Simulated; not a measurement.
A computed series for Mg2Ge: response to strain

Take Mg2Ge in the anti-fluorite structure (space group Fm-3m, No. 225; a = 6.364 Å) as the base. Axes: x, y, z lie along the cube axes.

Strains are applied to the cell and any free atomic positions relax.

Levels (PAW): PBEsol (420 eV, scalar-relativistic without spin-orbit coupling); r2SCAN (500 eV, scalar-relativistic without spin-orbit coupling).

Band gaps by level, all at the geometries relaxed with PBEsol:

| case | PBEsol | r2SCAN |
|---|---|---|
| base | 0.08 eV | 0.44 eV |
| isotropic strain −1.42 % | zero | ? |
| isotropic strain +0.54 % | 0.10 eV | 0.45 eV |
| uniaxial strain ε_zz = +4.73 % | zero | ? |
| tensor shear ε_xz = +2.74 % | zero | ? |

What belongs in the blanks?


- isotropic strain −1.42 %, r2SCAN: 0.40 eV
- uniaxial strain ε_zz = +4.73 %, r2SCAN: 0.33 eV
- tensor shear ε_xz = +2.74 %, r2SCAN: 0.06 eV

Single points use the geometry relaxed with PBEsol. Stability against distortions was not tested. All final runs are without spin polarisation. Gaps under 0.05 eV, about the width of the smearing, are given as zero. A zero or small gap of Mg2Ge can be the functional's error rather than a property of the material.
